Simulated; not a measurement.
The parent structure is BP in the zinc blende structure (space group F-43m, No. 216).

```yaml
crystal:
  lattice:
    - [0.00000, 2.26828, 2.26828]
    - [2.26828, 0.00000, 2.26828]
    - [2.26828, 2.26828, 0.00000]
  atoms:
    - { symbol: P, position: [0.75000, 0.75000, 0.75000] }
    - { symbol: B, position: [0.00000, 0.00000, 0.00000] }
```

The other end (x = 1) is AlP in the zinc blende structure (space group F-43m, No. 216): 20.56 Å³/atom, gap 1.93 eV.

Method: r2SCAN, scalar-relativistic without spin-orbit coupling.

Al replaces a fraction x of B; each row is one arrangement (x, atoms in the cell, starting space group or random), fully relaxed.

One change was made to it. Results:

```json
[
 {"quantity": "deviation of the volume from the linear (Vegard-type) interpolation", "base": "–", "after": "-1.3 %"},
 {"quantity": "mean first-shell distances", "base": "–", "after": "B–P 2.041 Å (end compound 1.964 Å), Al–P 2.267 Å (end compound 2.372 Å)"},
 {"quantity": "mixing energy", "base": "–", "after": "+0.270 eV/atom"}
]
```

### Question
Name the change that was made.
(A) x(Al) = 0.25, 8 atoms, I-42m
(B) x(Al) = 0.333, 6 atoms, P3m1
(C) x(Al) = 0.75, 8 atoms, Pmm2
(D) x(Al) = 0.75, 8 atoms, I-42m

### Answer
B, x(Al) = 0.333, 6 atoms, P3m1. For comparison, the mixing energy in the other runs: x(Al) = 0.75, 8 atoms, I-42m gives +125 meV/atom; x(Al) = 0.75, 8 atoms, Pmm2 gives +157 meV/atom; x(Al) = 0.25, 8 atoms, I-42m gives +0.209 eV/atom.

Each cell is one ordered arrangement of few atoms, which overstates ordering effects compared with a random alloy. Gaps are read on the SCF mesh and a high-symmetry path. Whether these cells are dynamically stable was not tested.
